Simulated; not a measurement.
System: Cs2SnI6 (model structure, started from the K2PtCl6 type, Fm-3m, No. 225, 9 atoms in the cell). Method: LDA (PAW).

Settings: plane-wave cutoff 520 eV, 6×6×6 k mesh, Fermi–Dirac smearing 0.01 eV, scalar-relativistic PAW data made under PBE.

Cell (relaxed at this level):

```xyz
9
Lattice="0.0000 5.6422 5.6422 5.6422 0.0000 5.6422 5.6422 5.6422 0.0000" Properties=species:S:1:pos:R:3 pbc="T T T"
Cs     2.8211     2.8211     2.8211
Cs     8.4633     8.4633     8.4633
Sn     0.0000     0.0000     0.0000
I      2.8461     5.6422     5.6422
I      8.4382     5.6422     5.6422
I      5.6422     2.8461     5.6422
I      5.6422     8.4382     5.6422
I      5.6422     5.6422     2.8461
I      5.6422     5.6422     8.4382
```

Problem. Predict the bulk modulus.

Solution. 
- bulk modulus = 17.3 GPa

The run finds no gap.

Note: the bulk modulus is −V dP/dV from two relaxed cells at ±2 % in volume.

Spin–orbit coupling is not included; it can open a gap where bands touch, and shift volumes and moduli.

Relaxing the cell cost about 4 core-minutes (a rough figure) of CPU time; the two cells at ±2 % in volume came on top of that.

A model structure was made by putting elements into a prototype or built by hand; here it ended with the formula and space group of a phase in our tables.
